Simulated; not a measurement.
What strain tensor (xx, yy, zz, yz, xz, xy) = (−1.01, −0.03, +0.19, −0.24, −0.93, +0.66) % does to SnO

Take SnO in the litharge type structure (space group P4/nmm, No. 129; a = 3.793 Å, c = 4.764 Å; layered, stacked along the Cartesian z axis) as the base. Axes: x, y, z lie along a, b, c of the conventional cell.

The change: the symmetric strain tensor [-0.0101 0.0066 -0.0093; 0.0066 -0.0003 -0.0023; -0.0093 -0.0023 0.0019], atoms relaxed at fixed cell.

Calculations: r2SCAN+rVV10/PAW, no spin-orbit coupling. k-mesh 9×9×7 (Γ-centred); smearing 0.05 eV (Fermi–Dirac).

```json
[
 {"quantity": "volume per atom", "base": "17.14 Å³", "changed": "16.99 Å³", "shift": "-0.15 Å³"},
 {"quantity": "shortest interatomic distance", "base": "2.216 Å", "changed": "2.206 Å", "shift": "-0.010 Å"},
 {"quantity": "energy relative to the base (free energy F)", "base": "0 meV/atom", "changed": "+2.1 meV/atom", "shift": "+2.1 meV/atom"},
 {"quantity": "pressure (mean of the normal stresses, compression positive)", "base": "0.0 GPa", "changed": "0.7 GPa", "shift": "+0.7 GPa"},
 {"quantity": "band gap", "base": "0.01 eV (bands almost touch)", "changed": "zero (bands overlap by 0.10 eV)", "shift": "gap closes"},
 {"quantity": "largest internal atomic displacement", "base": "–", "changed": "0.018 Å", "shift": "–"},
 {"quantity": "stress (xx, yy, zz, yz, xz, xy; compression positive) (rough)", "base": "–", "changed": "(1.1, 1.0, 0.1, 0.1, 0.6, -1.2) GPa", "shift": "–"}
]
```

Cost of the whole job for the changed cell (relaxation, final SCF and bands): around 4 core-minutes (rough).

The mesh was chosen for an insulator and is coarse for the gapless or nearly gapless case. There, meshes like the base's 9×9×7 leave anisotropic stresses uncertain by several tenths of a GPa, and small strain energies with them. Stability against distortions was not tested. All final runs are without spin polarisation. The zero or small gap of SnO can change with the level of theory; real SnO is a semiconductor.
